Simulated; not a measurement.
Consider the following.

End structure of a constructed model of the (111) surface of silicon, (√3x√3)R30° Si adatom at T4 (bottom of the slab: 3 H on 3 bottom sites):

```yaml
crystal:
  lattice:
    - [5.80181, 3.34968, 0.00000]
    - [-5.80181, 3.34968, 0.00000]
    - [0.00000, 0.00000, 29.50000]
  atoms:
    - { symbol: Si, position: [0.00000, 0.00000, 0.32518] }
    - { symbol: Si, position: [0.33333, 0.66667, 0.32518] }
    - { symbol: Si, position: [0.66667, 0.33333, 0.32518] }
    - { symbol: Si, position: [0.00000, 0.66667, 0.35194] }
    - { symbol: Si, position: [0.33333, 0.33333, 0.35194] }
    - { symbol: Si, position: [0.66667, 0.00000, 0.35194] }
    - { symbol: Si, position: [0.00000, 0.66909, 0.43204] }
    - { symbol: Si, position: [0.33091, 0.33091, 0.43204] }
    - { symbol: Si, position: [0.66909, 0.00000, 0.43204] }
    - { symbol: Si, position: [0.00000, 0.33786, 0.45880] }
    - { symbol: Si, position: [0.33786, 0.00000, 0.45880] }
    - { symbol: Si, position: [0.66214, 0.66214, 0.45880] }
    - { symbol: Si, position: [0.00000, 0.34332, 0.53919] }
    - { symbol: Si, position: [0.34332, 0.00000, 0.53919] }
    - { symbol: Si, position: [0.65668, 0.65668, 0.53919] }
    - { symbol: Si, position: [0.00000, 0.00000, 0.55460] }
    - { symbol: Si, position: [0.33333, 0.66667, 0.57007] }
    - { symbol: Si, position: [0.66667, 0.33333, 0.57007] }
    - { symbol: Si, position: [0.00000, 0.00000, 0.63238] }
    - { symbol: Si, position: [0.33333, 0.66667, 0.65249] }
    - { symbol: Si, position: [0.66667, 0.33333, 0.65249] }
    - { symbol: Si, position: [0.00000, 0.69568, 0.67271] }
    - { symbol: Si, position: [0.30432, 0.30432, 0.67271] }
    - { symbol: Si, position: [0.69568, 0.00000, 0.67271] }
    - { symbol: H, position: [0.00000, 0.00000, 0.27418] }
    - { symbol: H, position: [0.33333, 0.66667, 0.27421] }
    - { symbol: H, position: [0.66667, 0.33333, 0.27421] }
    - { symbol: Si, position: [0.00000, 0.00000, 0.72234] }
```

Slab: 28 atoms, 13.3 Å thick at the start with caps and adatoms (thin: gaps and levels are the slab's own); k 5x5x1, smearing 0.025 eV, dipole-corrected; 6 atoms held, the rest relaxed; held to the start's symmetry, so lower structures may exist; spin-polarised, ending with about 0.4 μB a cell, a value that depends on the mesh; orders that need a larger cell were not tried, no spin-orbit, no U. The slab shows no gap on its mesh. In PBE it is, or lies within 0.01 eV a 1x1 cell of, the lowest of the 2 structures of its composition computed so far; subsurface sites and larger cells were not tried.

Problem. Estimate the work function of the top face that PBE returns for this input.

Solution. 4.31 eV
